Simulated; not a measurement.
This concerns the energy of one form of ZnS over another. The value is E(A) − E(B), in meV per atom.

A: ZnS (wurtzite, P6₃mc), 4 atoms in the cell, strained: lattice held at the given values, k-point mesh 9×9×5 on the run's own vectors.
```yaml
crystal:
  lattice:
    - [3.80945, 0.00000, 0.00000]
    - [-1.90472, 3.29908, 0.00000]
    - [0.00000, 0.00000, 6.22080]
  atoms:
    - { symbol: S, position: [0.00000, 0.00000, 0.00000] }
    - { symbol: Zn, position: [0.33333, 0.66667, 0.12500] }
    - { symbol: S, position: [0.33333, 0.66667, 0.50000] }
    - { symbol: Zn, position: [0.00000, 0.00000, 0.62500] }
```

B: ZnS (zinc blende, F-43m), 6 atoms in the cell, strained: lattice held at the given values, k-point mesh 9×9×3 on the run's own vectors.
```
CELL_PARAMETERS angstrom
      3.80945     0.00000     0.00000
     -1.90472     3.29908     0.00000
      0.00000     0.00000     9.33120
ATOMIC_POSITIONS crystal
  S  0.00000 0.00000 0.00000
  Zn 0.33333 0.66667 0.08333
  S  0.33333 0.66667 0.33333
  Zn 0.66667 0.33333 0.41667
  S  0.66667 0.33333 0.66667
  Zn 0.00000 0.00000 0.75000
```

Plane-wave PAW calculations with the program, its default PAW set, cutoff 420 eV, 500 eV for r2SCAN. The structures are at rest with PBE, within the held lattices; other levels are single points on them. HSE06 runs on coarser k-point meshes, mended by the PBE difference between the two meshes. Neutral cells; Fermi-Dirac smearing of at most 0.05 eV in the solids, energies taken to zero width. The lattices are those relaxed with PBE or held as stated, so at other levels the solids can be strained, which adds to the spread. A dispersion term (D3(BJ), or D4 for r2SCAN) was computed beside these levels and is taken off wherever the name lacks it. Static lattices, no vibrational contributions. No structure search was made; lower ones may exist.

Give the value at the level r2SCAN.

3 meV/atom for A less B, so ZnS (zinc blende, F-43m) (B) lies lower.

What do the other levels give, and how wide is the spread?


```tsv
Functional	value (meV/atom)	less r2SCAN
PBE	3	0
HSE06	2	-1
```

The levels span only 1 meV/atom, too little to tell them apart.
